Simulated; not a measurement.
**A computed series for Rh: response to strain**

Base system: Rh in the fcc (Cu type) structure (space group Fm-3m, No. 225; a = 3.755 Å; relaxed with 0.1 eV smearing). Axes: x, y, z lie along the cube axes.

Strains are applied to the cell and any free atomic positions relax.

Method: Kohn–Sham DFT with the LDA functional, run with PAW and 420 eV plane waves, no spin-orbit coupling.

Candidates:
(a) tensor shear ε_xy = +2.00 %
(b) tensor shear ε_xy = +0.29 %
(c) tensor shear ε_xy = +0.57 %
(d) tensor shear ε_xy = +1.71 %

Notes on the quantities. energy relative to the base: free energy F.

Q: Order them by energy relative to the base, lowest first.

A: (b) tensor shear ε_xy = +0.29 % (+0.3 meV/atom), (c) tensor shear ε_xy = +0.57 % (+1.2 meV/atom), (d) tensor shear ε_xy = +1.71 % (+11 meV/atom), (a) tensor shear ε_xy = +2.00 % (+15 meV/atom)

Stability against distortions was not tested. All final runs are without spin polarisation.
